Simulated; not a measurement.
Ba (bcc), {100} plane, cut in the gap of 2.51 Å, slip along <100>. One fault in a tilted periodic cell of 6 layers (15.063 Å high, held); atoms relax along the normal alone, which with the held height raises the peaks somewhat. Slip vector 5.021 Å long. k-points: Γ-centred 8×8×3 mesh; occupations: Fermi-Dirac, 0.10 eV; spin polarisation not allowed. Scalar-relativistic, no spin-orbit coupling.

What is the computed shape of the fault-energy line (peak, inner minima, steepest slope) (unnamed code with PBE)?


* **highest fault energy on the line**: 350 mJ/m² at 0.50 of the slip
* **inner minima (faults that can rest on this line)**: none on the points computed
* **steepest rise (ideal shear stress of rigid slip, from neighbouring points)**: 2.3 GPa
* **pressure of the held cell at the peak**: 0.23 GPa
(fraction of slip, γ (mJ/m²)): (0.000, 0); (0.056, 16); (0.111, 60); (0.167, 121); (0.222, 185); (0.278, 244); (0.333, 290); (0.389, 324); (0.444, 344); (0.500, 350); (0.556, 344); (0.611, 324); (0.667, 290); (0.722, 243); (0.778, 185); (0.833, 120); (0.889, 59); (0.944, 15)
